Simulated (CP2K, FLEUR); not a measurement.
A CP2K input for a self-consistent single point of ZrSiS (P4/nmm, 6 atoms in the cell) (DFT PBEsol, GPW, DZVP-MOLOPT-PBE-GTH basis, GTH-PBE potentials (POTENTIAL_UZH)):

```
&GLOBAL
  PROJECT zrsis
  RUN_TYPE ENERGY_FORCE
  PRINT_LEVEL LOW
&END GLOBAL
&FORCE_EVAL
  METHOD Quickstep
  STRESS_TENSOR ANALYTICAL
  &DFT
    BASIS_SET_FILE_NAME BASIS_MOLOPT_UZH
    POTENTIAL_FILE_NAME POTENTIAL_UZH
    &QS
      METHOD GPW
      EPS_DEFAULT 1E-11
    &END QS
    &MGRID
      CUTOFF 500
      REL_CUTOFF 40
      NGRIDS 5
    &END MGRID
    &SCF
      SCF_GUESS ATOMIC
      EPS_SCF 1E-7
      MAX_SCF 100
      ADDED_MOS 8
      &DIAGONALIZATION
        ALGORITHM STANDARD
      &END DIAGONALIZATION
      &MIXING
        METHOD BROYDEN_MIXING
        ALPHA 0.3
        NBUFFER 10
      &END MIXING
      &SMEAR ON
        METHOD FERMI_DIRAC
        ELECTRONIC_TEMPERATURE [K] 1160.45
      &END SMEAR
    &END SCF
    &KPOINTS
      SCHEME MONKHORST-PACK 6 6 3
      GAMMA_CENTERED T
    &END KPOINTS
    &XC
      &XC_FUNCTIONAL
        &PBE
          PARAMETRIZATION PBESOL
        &END PBE
      &END XC_FUNCTIONAL
    &END XC
    &PRINT
      &MO
        EIGENVALUES T
        OCCUPATION_NUMBERS T
        NDIGITS 8
        FILENAME mo
        &EACH
          QS_SCF 0
        &END EACH
        ADD_LAST NUMERIC
      &END MO
      &MULLIKEN OFF
      &END MULLIKEN
    &END PRINT
  &END DFT
  &SUBSYS
    &CELL
      A 3.48316500 0.00000000 0.00000000
      B 0.00000000 3.48316500 0.00000000
      C 0.00000000 0.00000000 7.95523800
      PERIODIC XYZ
    &END CELL
    &COORD
      SCALED
      Zr       0.00000000     0.50000000     0.73083000
      Zr       0.50000000     0.00000000     0.26917000
      Si       0.00000000     0.00000000     0.00000000
      Si       0.50000000     0.50000000     0.00000000
      S        0.50000000     0.00000000     0.62254000
      S        0.00000000     0.50000000     0.37746000
    &END COORD
    &KIND Zr
      BASIS_SET DZVP-MOLOPT-PBE-GTH-q12
      POTENTIAL GTH-PBE-q12
    &END KIND
    &KIND Si
      BASIS_SET DZVP-MOLOPT-PBE-GTH-q4
      POTENTIAL GTH-PBE-q4
    &END KIND
    &KIND S
      BASIS_SET DZVP-MOLOPT-PBE-GTH-q6
      POTENTIAL GTH-PBE-q6
    &END KIND
  &END SUBSYS
  &PRINT
    &FORCES ON
    &END FORCES
    &STRESS_TENSOR ON
    &END STRESS_TENSOR
  &END PRINT
&END FORCE_EVAL
```

Translate this input to FLEUR.

One input that does it (others would too):

Input of the input generator:

```
scf ZrSiS
&input film=f /
6.5822278969 0.0000000000 0.0000000000
0.0000000000 6.5822278969 0.0000000000
0.0000000000 0.0000000000 15.0332210762
1.0
1.0 1.0 1.0

6
40 0.0000000000 0.5000000000 0.7308300000
40 0.5000000000 0.0000000000 0.2691700000
14 0.0000000000 0.0000000000 0.0000000000
14 0.5000000000 0.5000000000 0.0000000000
16 0.5000000000 0.0000000000 0.6225400000
16 0.0000000000 0.5000000000 0.3774600000

&comp jspins=1 /
&exco xctyp='PBEs' /
&kpt div1=6 div2=6 div3=3 gamma=t /
&end /
```

```xml
<?xml version="1.0" encoding="UTF-8" standalone="no"?>
<fleurInput fleurInputVersion="0.39">
   <comment>
      scf ZrSiS                                                                                           
   </comment>
   <calculationSetup>
      <cutoffs Kmax="4.3" Gmax="15.0" GmaxXC="15.0" numbands="0"/>
      <scfLoop itmax="60" minDistance="0.00001" maxIterBroyd="40" imix="Anderson" alpha="0.05" precondParam="0.0" spinf="2.0"/>
      <coreElectrons ctail="T" frcor="F" kcrel="0" coretail_lmax="0"/>
      <xcFunctional name="PBEs" relativisticCorrections="F"/>
      <magnetism jspins="1"/>
      <soc l_soc="F" theta="0.0" phi="0.0" spav="F"/>
      <expertModes spex="0" secvar="F"/>
      <geometryOptimization l_f="T" forcealpha="1.0" forcemix="BFGS" epsdisp="0.00001" epsforce="0.00001"/>
      <ldaU l_linMix="F" mixParam="0.05" spinf="1.0"/>
   </calculationSetup>
   <cell>
      <bzIntegration valenceElectrons="44.0" mode="hist" fermiSmearingEnergy="0.00367493">
         <kPointListSelection listName="default-1"/>
         <!-- k-points included here -->
         <xi:include xmlns:xi="http://www.w3.org/2001/XInclude" href="kpts.xml"> </xi:include>
      </bzIntegration>
      <!-- symmetry operations included here -->
      <xi:include xmlns:xi="http://www.w3.org/2001/XInclude" href="sym.xml"> </xi:include>
      <bulkLattice scale="1.0">
         <bravaisMatrix>
            <row-1>    6.5822278969000001     0.0000000000000000     0.0000000000000000</row-1>
            <row-2>    0.0000000000000000     6.5822278969000001     0.0000000000000000</row-2>
            <row-3>    0.0000000000000000     0.0000000000000000    15.0332210762000003</row-3>
         </bravaisMatrix>
      </bulkLattice>
   </cell>
   <atomSpecies>
      <species name="Zirconium (Zr)" element="Zr" atomicNumber="40">
         <mtSphere radius="2.68" gridPoints="925" logIncrement="0.014"/>
         <atomicCutoffs lmax="10" lnonsphr="8"/>
         <electronConfig flipSpins="F">
            <coreConfig>(1s1/2) (2s1/2) (2p1/2) (2p3/2) (3s1/2) (3p1/2) (3p3/2) (3d3/2) (3d5/2)</coreConfig>
            <valenceConfig>(4s1/2) (4p1/2) (4p3/2) (5s1/2) (4d3/2) (4d5/2)</valenceConfig>
            <stateOccupation state="(4d3/2)" spinUp="0.4" spinDown="0.4"/>
            <stateOccupation state="(4d5/2)" spinUp="0.6" spinDown="0.6"/>
         </electronConfig>
         <energyParameters s="5" p="5" d="4" f="4"/>
         <lo type="SCLO" l="0" n="4" eDeriv="0"/>
         <lo type="SCLO" l="1" n="4" eDeriv="0"/>
      </species>
      <species name="Silicon (Si)" element="Si" atomicNumber="14">
         <mtSphere radius="2.22" gridPoints="767" logIncrement="0.015"/>
         <atomicCutoffs lmax="8" lnonsphr="6"/>
         <electronConfig flipSpins="F">
            <coreConfig>(1s1/2) (2s1/2) (2p1/2) (2p3/2)</coreConfig>
            <valenceConfig>(3s1/2) (3p1/2) (3p3/2)</valenceConfig>
            <stateOccupation state="(3p1/2)" spinUp="0.3333333333333" spinDown="0.3333333333333"/>
            <stateOccupation state="(3p3/2)" spinUp="0.6666666666667" spinDown="0.6666666666667"/>
         </electronConfig>
         <energyParameters s="3" p="3" d="3" f="4"/>
      </species>
      <species name="Sulfur (S)" element="S" atomicNumber="16">
         <mtSphere radius="1.86" gridPoints="641" logIncrement="0.018"/>
         <atomicCutoffs lmax="8" lnonsphr="6"/>
         <electronConfig flipSpins="F">
            <coreConfig>(1s1/2) (2s1/2) (2p1/2) (2p3/2)</coreConfig>
            <valenceConfig>(3s1/2) (3p1/2) (3p3/2)</valenceConfig>
            <stateOccupation state="(3p1/2)" spinUp="0.6666666666667" spinDown="0.6666666666667"/>
            <stateOccupation state="(3p3/2)" spinUp="1.3333333333333" spinDown="1.3333333333333"/>
         </electronConfig>
         <energyParameters s="3" p="3" d="3" f="4"/>
      </species>
   </atomSpecies>
   <atomGroups>
      <atomGroup species="Zirconium (Zr)">
         <relPos label="                   1">-1.000/4.000 1.000/4.000 -.2691700000</relPos>
         <relPos label="                   2">1.000/4.000 -1.000/4.000 .2691700000</relPos>
         <force calculate="T" relaxXYZ="TTT"/>
      </atomGroup>
      <atomGroup species="Silicon (Si)">
         <relPos label="                   3">-1.000/4.000 -1.000/4.000 .0000000000</relPos>
         <relPos label="                   4">1.000/4.000 1.000/4.000 .0000000000</relPos>
         <force calculate="T" relaxXYZ="TTT"/>
      </atomGroup>
      <atomGroup species="Sulfur (S)">
         <relPos label="                   5">1.000/4.000 -1.000/4.000 -.3774600000</relPos>
         <relPos label="                   6">-1.000/4.000 1.000/4.000 .3774600000</relPos>
         <force calculate="T" relaxXYZ="TTT"/>
      </atomGroup>
   </atomGroups>
   <output dos="F" band="F" slice="F">
      <checks vchk="F" cdinf="F"/>
      <bandDOS minEnergy="-.5*Htr" maxEnergy="0.5*Htr" sigma="0.015" storeEVData="T"/>
      <vacuumDOS vacdos="F" integ="F" star="F" nstars="0" locx1="0.0" locy1="0.0" locx2="0.0" locy2="0.0" nstm="0" tworkf="0.0"/>
      <unfoldingBand unfoldBand="F" supercellX="1" supercellY="1" supercellZ="1"/>
      <plotting iplot="0" polar="F">
         <plot TwoD="T" vec1="  1.0  0.0  0.0" vec2="  0.0  1.0  0.0" vec3="  0.0  0.0  1.0" zero="  0.0  0.0  0.0" file="plot"/>
      </plotting>
      <chargeDensitySlicing numkpt="0" minEigenval="0.0" maxEigenval="0.0" nnne="0" pallst="F"/>
      <specialOutput eonly="F"/>
      <magneticCircularDichroism mcd="F" energyLo="-10.0" energyUp="0.0"/>
   </output>
  <!-- We include the file relax.xml here to enable relaxations (see documentation) -->
  <xi:include xmlns:xi="http://www.w3.org/2001/XInclude" href="relax.xml"> <xi:fallback/> </xi:include>
</fleurInput>
```

Basis settings and potentials, where a program has them, do not carry over. This input uses DFT, PBEsol, all-electron FLAPW (FLEUR), scalar-relativistic valence.

The starting cell comes from a database of computed structures (which also holds hypothetical and non-ambient phases and stackings), without a prior relaxation at this level. For this run, on top of that: lattice scaled by 0.98.
